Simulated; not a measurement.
# Ladder of methods for the magnetic moment of L1₀ (CuAu-type) CoPt

Reference value: 1.6 μB (measured, temperature not stated, Co site, our sources range from 1.60 to 1.70; as tabulated in Paudyal et al. (2004), arXiv:cond-mat/0312215).

Question: Put these levels in order of the magnetic moment that they give for L1₀ (CuAu-type) CoPt, smallest first: r²SCAN-D4, PBE-D4.

Answer: PBE-D4 (1.90 μB), r²SCAN-D4 (2.19 μB)

Unless a cell is named, each level is at its own relaxed cell (PBE-D4 13.16, r²SCAN-D4 13.25 Å³/atom).

Differences against the reference: PBE-D4 +0.30 μB, r²SCAN-D4 +0.59 μB.

Computed moments are spin moments: for ferromagnetic elements the cell's total per atom, else within a sphere about the site; measured ones can hold an orbital part. Other magnetic orders were not compared. Spin-polarised runs: PBE-D4 (parallel moments), r²SCAN-D4 (parallel moments). Density-functional levels without +SOC have no spin–orbit coupling. Each level is taken at its own relaxed cell. Both levels use a 20×20×16 k mesh; cutoffs (PBE-D4 520 eV, r²SCAN-D4 500 eV) and smearing widths (0.05 and 0.1 eV) differ. The program's density-functional and Hartree–Fock values are scalar-relativistic unless marked +SOC, with PAW data made under PBE.

Differences are worked out from the printed values.
